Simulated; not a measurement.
## MgTe under a change: strain tensor (xx, yy, zz, yz, xz, xy) = (−0.44, +1.76, −1.17, +1.85, −0.33, +0.25) %

Take MgTe in the wurtzite structure (space group P6_3mc, No. 186; a = 4.6085 Å, c = 7.5007 Å) as the base. Axes: x lies along a and z along c of the hexagonal cell.

Now apply this change: strain tensor (xx, yy, zz, yz, xz, xy) = (−0.44, +1.76, −1.17, +1.85, −0.33, +0.25) %; the atoms relax in the strained cell.

Level of theory: PBE (PAW, no spin-orbit coupling). Γ-centred 8×8×5 mesh, Fermi–Dirac width 0.05 eV.

The volume per atom increases by 0.03 Å³, from 34.49 Å³ to 34.52 Å³ and the space group goes from P6_3mc (No. 186) to P1 (No. 1). The shortest interatomic distance decreases by 0.004 Å, from 2.818 Å to 2.814 Å and the energy goes up by 3.1 meV/atom. The pressure (mean of the normal stresses, compression positive) goes from zero to -0.07 GPa and the band gap drops by 0.12 eV to 2.25 eV (an upper bound: an edge found on the path is not a true extremum; the base alone). The stress (xx, yy, zz, yz, xz, xy; compression positive) is (0.01, -0.54, 0.33, -0.42, 0.06, -0.05) GPa.

Final structure:

```yaml
crystal:
  lattice:
    - [4.58819, 0.01152, -0.01498]
    - [-2.28412, 4.05553, 0.08112]
    - [-0.02438, 0.13839, 7.41295]
  atoms:
    - { symbol: Mg, position: [0.66743, 0.33662, 0.00253] }
    - { symbol: Mg, position: [0.33461, 0.66952, 0.50258] }
    - { symbol: Te, position: [0.66441, 0.32460, 0.62273] }
    - { symbol: Te, position: [0.33354, 0.66927, 0.12257] }
```

Cost of the whole job for the changed cell (relaxation, final SCF and bands): roughly 5 core-minutes.

With Te present, leaving out spin-orbit coupling can change the band edges. Stability against distortions was not tested.
